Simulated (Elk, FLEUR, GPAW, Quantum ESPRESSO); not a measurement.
**One structure in several programs: EuCd₂Sb₂ (P-3m1, 5 atoms in the cell)**

Self-consistent single point, at a second geometry (lattice scaled by 0.98). First geometry:

```xyz
5
Lattice="4.7439 0.0000 0.0000 -2.3720 4.1084 0.0000 0.0000 0.0000 7.7045" Properties=species:S:1:pos:R:3 pbc="T T T"
Eu     0.0000     0.0000     0.0000
Cd     2.3720     1.3695     2.8145
Cd     0.0000     2.7389     4.8901
Sb     2.3720     1.3695     5.8124
Sb     0.0000     2.7389     1.8922
```
Moments meant for the start (each program seeds them in its own way; μB, in the order of the atoms Eu Cd Cd Sb Sb): 7.0 0.0 0.0 0.0 0.0.

Shared settings, as Quantum ESPRESSO writes them: occupations = smearing; smearing = fermi-dirac; degauss = 0.0099958 Ry; nspin = 2; K_POINTS = automatic 4 4 2 0 0 0. Potentials and cutoffs stand in the table.

```json
[
 {"code": "Elk", "model": "LDA (PW92), all-electron FP-LAPW, Elk's shipped species files, APW+lo basis with extra local orbitals", "ΔF from the first geometry (meV/atom)": "-29.5", "size of the net moment (μB/atom)": "1.38", "cutoff": "rgkmax 8"},
 {"code": "GPAW", "model": "LDA (Perdew-Wang 92), GPAW PAW datasets LDA (gpaw-data 1.0.1)", "ΔF from the first geometry (meV/atom)": "-30.3", "size of the net moment (μB/atom)": "1.38", "cutoff": "850 eV"},
 {"code": "FLEUR", "model": "LDA (Vosko-Wilk-Nusair), all-electron FLAPW (FLEUR), scalar-relativistic valence", "ΔF from the first geometry (meV/atom)": "-27.5", "size of the net moment (μB/atom)": "1.38", "cutoff": "Kmax 4 1/bohr"},
 {"code": "Quantum ESPRESSO", "model": "LDA (PZ), SSSP 1.1.2 efficiency (PBE) pseudopotentials", "ΔF from the first geometry (meV/atom)": "-28.5", "size of the net moment (μB/atom)": "1.37", "cutoff": "50 Ry"}
]
```

For Quantum ESPRESSO (by 0.5 GPa) the energy change implies a higher mean pressure, against the two pressures, than for the other programs: a sign of finite-basis (Pulay) stress.

Size of the force on each atom (eV/Å): Sizes of forces hide their directions.

```
code                Eu1    Cd2    Cd3    Sb4    Sb5
----------------  -----  -----  -----  -----  -----
GPAW              0.000  0.019  0.019  0.105  0.105
Quantum ESPRESSO  0.000  0.022  0.022  0.195  0.195
```

On Elk's run: spin-orbit coupling is off. With one magnetic atom in the cell only a parallel order is possible. With U or open f shells several self-consistent states can exist. The f electrons are in the valence without U or exact exchange, which can misplace them near the Fermi level. Spin-orbit terms, which matter for f shells, are left out.

The spread over the programs that give each value: ΔF from the first geometry within 2.8 meV/atom; size of the net moment within 0.01 μB/atom.

Elk and FLEUR treat all electrons, but the usual bases taken here (sphere radii, linearisation, local orbitals, empty states) were not tested for convergence, so the values are no reference for the others. The same LDA comes in different parametrisations, which differ slightly.

The shared mesh is coarse (it stands for a supercell whose shortest vector is 15 Å), so the values are not converged in it.

The starting cell comes from a database of computed structures (which also holds hypothetical and non-ambient phases and stackings), without a prior relaxation at this level. For this run, on top of that: lattice scaled by 0.98.

Left out of this page: unnamed code (with a known weakness of the program).
